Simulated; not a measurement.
Seebeck coefficient (μV/K, mean over directions) of p-type LiF (Pm-3m) against carrier density, PBEsol, rigid bands. Computed gap 7.73 eV; densities at which minority carriers matter at this gap, or further valleys turn the trend, are left out. Conductivity mass 2.1 mₑ (harmonic mean over directions), N_v = 5.6e20 cm⁻³ at 300 K.

```csv
hole density,300 K,500 K
1e16 cm⁻³,1162,1233
1e17 cm⁻³,963,1035
1e18 cm⁻³,765,(withheld)
3e18 cm⁻³,670,742
1e19 cm⁻³,567,638
3e19 cm⁻³,472,544
1e20 cm⁻³,369,(withheld)
3e20 cm⁻³,278,347
1e21 cm⁻³,183,248
```

Some entries are withheld; supply them.


- 1e18 cm⁻³, 500 K: 837
- 1e20 cm⁻³, 500 K: 440

Rigid bands with a gap fixed in temperature, one relaxation time for all states, no polarons or phonon drag, and whether or not such doping can be reached. Spin-orbit coupling is left out.

Computed structure with no diffraction record at hand here (it may be known, metastable or hypothetical): LiF (Pm-3m).
